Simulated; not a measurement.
These are PBE (plane waves to 420 eV, PAW) values and carry that method's errors.

Host crystal: WC-type MoN, a metal or without a clear band gap (PBE).

Plane-averaged electrostatic potential energy along the normal, in eV from the Fermi level, for H on the 1x1 (0001) surface of WC-type MoN (cut with top plane Mo), one in a 1x1 cell, started at the site 'bridge Mo-Mo (span 2.9 Å)':

(z (Å), V (eV)): (5.54, 4.87); (5.83, 4.87); (6.12, 4.87); (6.42, 4.86); (6.71, 4.83); (7.00, 4.79); (7.29, 4.70); (7.58, 4.52); (7.88, 4.17); (8.17, 3.48); (8.46, 2.15); (8.75, -0.49); (9.04, -6.43); (9.33, -15.27); (9.62, -22.01); (9.92, -22.72); (10.21, -17.31); (10.50, -10.16); (10.79, -8.79); (11.08, -10.51); (11.38, -9.44); (11.67, -7.75); (11.96, -12.49); (12.25, -20.43); (12.54, -24.38); (12.83, -21.92); (13.12, -14.53); (13.42, -8.33); (13.71, -9.07); (14.00, -10.68); (14.29, -9.03); (14.58, -8.32); (14.88, -14.58); (15.17, -21.97); (15.46, -24.42); (15.75, -20.47); (16.04, -12.58); (16.33, -8.21); (16.62, -9.78); (16.92, -10.34); (17.21, -8.42); (17.50, -10.34); (17.79, -17.93); (18.08, -23.25); (18.38, -22.42); (18.67, -15.84); (18.96, -7.91); (19.25, -4.06); (19.54, -0.26); (19.83, 2.71); (20.12, 3.83); (20.42, 4.32); (20.71, 4.53); (21.00, 4.62); (21.29, 4.66); (21.58, 4.67); (21.88, 4.68); (22.17, 4.68); (22.46, 4.69); (22.75, 4.69); (23.04, 4.69); (23.33, 4.69); (23.62, 4.69)

Model: 8-atom slab, 8.4 Å thick at the start under the adsorbate (thin: gaps and levels are the slab's own), 12x12x1 mesh, Fermi-Dirac 0.1 eV, dipole correction, 3 atoms held, the rest relaxed; held to the start's symmetry, so lower structures may exist; no spin, no spin-orbit, no U, no dispersion correction. At the end it is bonded to 3 Mo. In PBE it is, or lies within 0.03 eV of, the lowest of the starts that converged.

The vacuum level lies 4.69 eV above the Fermi level over the top face and 4.88 eV above it under the bottom face.
